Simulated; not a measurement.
Start of a relaxation of a one-dimensional NaCl body, 20 atoms a period:

```yaml
crystal:
  lattice:
    - [20.00000, 0.00000, 0.00000]
    - [0.00000, 19.50000, 0.00000]
    - [0.00000, 0.00000, 5.44000]
  atoms:
    - { symbol: Na, position: [0.71345, 0.50000, 0.00000] }
    - { symbol: Cl, position: [0.67269, 0.62868, 0.00000] }
    - { symbol: Na, position: [0.56596, 0.70821, 0.00000] }
    - { symbol: Cl, position: [0.43404, 0.70821, 0.00000] }
    - { symbol: Na, position: [0.32731, 0.62868, 0.00000] }
    - { symbol: Cl, position: [0.28655, 0.50000, 0.00000] }
    - { symbol: Na, position: [0.32731, 0.37132, 0.00000] }
    - { symbol: Cl, position: [0.43404, 0.29179, 0.00000] }
    - { symbol: Na, position: [0.56596, 0.29179, 0.00000] }
    - { symbol: Cl, position: [0.67269, 0.37132, 0.00000] }
    - { symbol: Cl, position: [0.71345, 0.50000, 0.50000] }
    - { symbol: Na, position: [0.67269, 0.62868, 0.50000] }
    - { symbol: Cl, position: [0.56596, 0.70821, 0.50000] }
    - { symbol: Na, position: [0.43404, 0.70821, 0.50000] }
    - { symbol: Cl, position: [0.32731, 0.62868, 0.50000] }
    - { symbol: Na, position: [0.28655, 0.50000, 0.50000] }
    - { symbol: Cl, position: [0.32731, 0.37132, 0.50000] }
    - { symbol: Na, position: [0.43404, 0.29179, 0.50000] }
    - { symbol: Cl, position: [0.56596, 0.29179, 0.50000] }
    - { symbol: Na, position: [0.67269, 0.37132, 0.50000] }
```

Calculation: PBE (plane waves to 420 eV, PAW). Mesh 1×1×6. No spin polarisation. One-dimensional cell, images about 11 Å apart. A hypothetical model. Fermi–Dirac width 0.02 eV. Atoms and the period are free.

Task: What does it relax into, and how much energy is released?

Result: The free energy falls by 0.228 eV a period.

```yaml
crystal:
  lattice:
    - [20.00000, 0.00000, 0.00000]
    - [0.00000, 19.50000, 0.00000]
    - [0.00000, 0.00000, 5.43401]
  atoms:
    - { symbol: Na, position: [0.71671, 0.50000, 0.00000] }
    - { symbol: Cl, position: [0.68099, 0.63487, 0.00000] }
    - { symbol: Na, position: [0.56697, 0.71138, 0.00000] }
    - { symbol: Cl, position: [0.43087, 0.71822, 0.00000] }
    - { symbol: Na, position: [0.32468, 0.63064, 0.00000] }
    - { symbol: Cl, position: [0.27628, 0.50000, 0.00000] }
    - { symbol: Na, position: [0.32468, 0.36936, 0.00000] }
    - { symbol: Cl, position: [0.43087, 0.28178, 0.00000] }
    - { symbol: Na, position: [0.56697, 0.28862, 0.00000] }
    - { symbol: Cl, position: [0.68099, 0.36513, 0.00000] }
    - { symbol: Cl, position: [0.72372, 0.50000, 0.50000] }
    - { symbol: Na, position: [0.67532, 0.63064, 0.50000] }
    - { symbol: Cl, position: [0.56913, 0.71822, 0.50000] }
    - { symbol: Na, position: [0.43303, 0.71138, 0.50000] }
    - { symbol: Cl, position: [0.31901, 0.63487, 0.50000] }
    - { symbol: Na, position: [0.28329, 0.50000, 0.50000] }
    - { symbol: Cl, position: [0.31901, 0.36513, 0.50000] }
    - { symbol: Na, position: [0.43303, 0.28862, 0.50000] }
    - { symbol: Cl, position: [0.56913, 0.28178, 0.50000] }
    - { symbol: Na, position: [0.67532, 0.36936, 0.50000] }
```
